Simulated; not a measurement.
Starting structure for one H on a slab of composition TiO2 (36 atoms a cell, 9.1 Å from the lowest to the highest atom), built from the crystal TiO2 of space group 136, at the in-plane lattice given, started with H 1.0 Å from O.

```
CELL_PARAMETERS angstrom
      5.91842     0.00000     0.00000
      0.00000     6.50516     0.00000
      0.00000     0.00000    27.50000
ATOMIC_POSITIONS crystal
  Ti 0.00000 0.00000 0.33720
  Ti 0.25000 0.50000 0.33720
  O  0.25000 0.00000 0.29091
  O  0.25000 0.00000 0.38349
  O  0.00000 0.69568 0.33720
  O  0.00000 0.30432 0.33720
  Ti 0.00365 0.50171 0.45543
  Ti 0.24772 0.99641 0.45442
  O  0.24500 0.49617 0.40861
  O  0.24932 0.50132 0.50247
  O  0.00460 0.20029 0.45647
  O  0.00340 0.80573 0.45535
  Ti 0.99741 0.99622 0.57268
  Ti 0.24507 0.49635 0.57324
  O  0.24967 0.00162 0.52823
  O  0.25473 0.00460 0.62100
  O  0.00313 0.69679 0.57355
  O  0.99712 0.30037 0.57267
  Ti 0.50000 0.00000 0.33720
  Ti 0.75000 0.50000 0.33720
  O  0.75000 0.00000 0.29091
  O  0.75000 0.00000 0.38349
  O  0.50000 0.69568 0.33720
  O  0.50000 0.30432 0.33720
  Ti 0.50036 0.50219 0.45634
  Ti 0.75494 0.00453 0.45636
  O  0.75256 0.50049 0.40884
  O  0.74658 0.49577 0.50067
  O  0.49541 0.19268 0.45517
  O  0.50070 0.80678 0.45638
  Ti 0.50500 0.00445 0.57459
  Ti 0.75226 0.50018 0.57334
  O  0.74633 0.99565 0.52637
  O  0.74557 0.99725 0.61980
  O  0.50104 0.69840 0.57470
  O  0.50505 0.30868 0.57454
  H  0.25424 0.99008 0.65558
```

Level of theory: PBE (plane waves to 420 eV, PAW).

Slab: 37 atoms; k 4x3x1, smearing 0.05 eV, dipole-corrected; 12 atoms held, the rest relaxed; no symmetry held; spin-polarised (start moments in μB, atoms counted from 1: Ti31 1), no spin-orbit, no U, no dispersion correction.

Give the relaxed structure and the energy gained.

the energy falls by 1.75 eV. Largest moves (Å, atoms counted from 1):

| atom | Δx | Δy | Δz |
|---|---|---|---|
| H37 | -0.12 | -0.29 | 0.06 |
| Ti31 | 0.15 | -0.04 | 0.25 |
| O17 | 0.01 | -0.07 | 0.25 |
| O18 | 0.03 | 0.06 | 0.24 |
| O35 | 0.01 | -0.08 | 0.23 |
| O36 | 0.00 | 0.01 | 0.20 |
| O33 | 0.04 | 0.00 | 0.13 |
| Ti14 | 0.05 | 0.00 | -0.12 |
| O16 | -0.02 | -0.01 | 0.13 |
| O34 | 0.07 | 0.00 | 0.11 |
| Ti26 | -0.03 | -0.03 | -0.11 |
| Ti32 | 0.01 | 0.00 | -0.11 |
| O28 | 0.02 | 0.04 | 0.08 |
| Ti25 | 0.00 | -0.01 | -0.09 |

Path of the relaxation:

```json
[
 {"step": "1", "E − E_final (eV)": "1.746", "largest force component (eV/Å)": "2.804"},
 {"step": "2", "E − E_final (eV)": "0.651", "largest force component (eV/Å)": "1.892"},
 {"step": "4", "E − E_final (eV)": "0.062", "largest force component (eV/Å)": "0.395"},
 {"step": "5", "E − E_final (eV)": "0.029", "largest force component (eV/Å)": "0.370"},
 {"step": "8", "E − E_final (eV)": "0.002", "largest force component (eV/Å)": "0.065"},
 {"step": "9", "E − E_final (eV)": "0.001", "largest force component (eV/Å)": "0.038"},
 {"step": "11", "E − E_final (eV)": "0.000", "largest force component (eV/Å)": "0.025"},
 {"step": "12", "E − E_final (eV)": "0.000", "largest force component (eV/Å)": "0.025"}
]
```
